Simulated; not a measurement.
A computed series for ZnGeAs2: response to strain

Base system: ZnGeAs$_{2}$ in the chalcopyrite structure (space group I-42d, No. 122).

```
ZnGeAs2
1.0
   -2.82745     2.82745     5.59366
    2.82745    -2.82745     5.59366
    2.82745     2.82745    -5.59366
As Ge Zn
4 2 2
Direct
  0.37500   0.37369   0.49869
  0.62631   0.12500   0.00131
  0.87500   0.87631   0.50131
  0.12369   0.62500   0.99869
  0.50000   0.50000   0.00000
  0.25000   0.75000   0.50000
  0.00000   0.00000   0.00000
  0.75000   0.25000   0.50000
```

Cartesian axes are those of the cell as printed.

Strains are applied to the cell and any free atomic positions relax.

The values are results of an electronic-structure code, PBEsol, PAW, cutoff 420 eV, no spin-orbit coupling, not measurements.

Notes on the quantities. energy relative to the base: free energy F; pressure: mean of the normal stresses, compression positive.

```json
[
 {"variant": "base", "band gap": "0.16 eV", "energy relative to the base": "0 meV/atom", "volume per atom": "22.36 Å³", "pressure": "0.0 GPa"},
 {"variant": "tensor shear ε_xz = +1.60 %", "band gap": "zero", "energy relative to the base": "(withheld)", "volume per atom": "22.35 Å³", "pressure": "0.0 GPa"},
 {"variant": "tensor shear ε_xz = +2.00 %", "band gap": "zero", "energy relative to the base": "+5.8 meV/atom", "volume per atom": "22.35 Å³", "pressure": "0.1 GPa"},
 {"variant": "tensor shear ε_xz = +0.80 %", "band gap": "0.12 eV", "energy relative to the base": "+0.9 meV/atom", "volume per atom": "22.36 Å³", "pressure": "0.01 GPa"},
 {"variant": "tensor shear ε_xz = +0.40 %", "band gap": "0.14 eV", "energy relative to the base": "+0.2 meV/atom", "volume per atom": "22.36 Å³", "pressure": "0.01 GPa"},
 {"variant": "tensor shear ε_xz = +1.20 %", "band gap": "0.08 eV", "energy relative to the base": "+2.1 meV/atom", "volume per atom": "22.36 Å³", "pressure": "0.02 GPa"}
]
```

Some entries are withheld; estimate them.


- tensor shear ε_xz = +1.60 %, energy relative to the base: +3.7 meV/atom

No phonon test of stability was made. All final runs are without spin polarisation. Gaps under 0.05 eV, about the width of the smearing, are given as zero. The zero or small gap of ZnGeAs2 can change with the level of theory.
